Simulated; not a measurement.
We look at the formation energy of CdS (zinc blende, F-43m) from the elements. Reaction: S (Fddd) + Cd (hcp) → CdS (zinc blende). Negative: the products are lower in energy. The value is per atom of the solid.

CdS (zinc blende, F-43m), 2 atoms in the cell, k-point mesh 10×10×10 on the run's own vectors.
```xyz
2
Lattice="0.0000 2.9265 2.9265 2.9265 0.0000 2.9265 2.9265 2.9265 0.0000" Properties=species:S:1:pos:R:3 pbc="T T T"
Cd     0.0000     0.0000     0.0000
S      1.4632     1.4632     1.4632
```

S (Fddd), 32 atoms in the cell, k-point mesh 4×4×4 on the run's own vectors. Conventional cell: a = 10.3211 Å, b = 12.6924 Å, c = 24.3750 Å, α = β = γ = 90.00°.

Cd (hcp, P6₃/mmc), 2 atoms in the cell, k-point mesh 24×24×10 on the run's own vectors. Conventional cell: a = 2.9836 Å, b = 2.9836 Å, c = 5.5369 Å, α = 90.00°, β = 90.00°, γ = 120.00°.

All numbers come from an electronic-structure code, plane waves with PAW, the program's default PAW set, cutoff 500 eV. The structures are at rest with PBE+D3(BJ); other levels are single points on them. Neutral cells; Fermi-Dirac smearing of at most 0.10 eV in the solids, energies taken to zero width. The lattices are those relaxed with PBE+D3(BJ), so at other levels the solids can be strained. Larger cells are relaxed from a start prepared with the learned potential CHGNet, on a coarser mesh till forces fall under 0.03 eV/Å, which some starts already meet. Nuclei at rest; no vibrational terms. The structures are the rest points that the relaxations reached, not proven lowest.

Question: Predict the value from r2SCAN+D4.

Answer: -0.81 eV/atom, for S (Fddd) + Cd (hcp) → CdS (zinc blende).
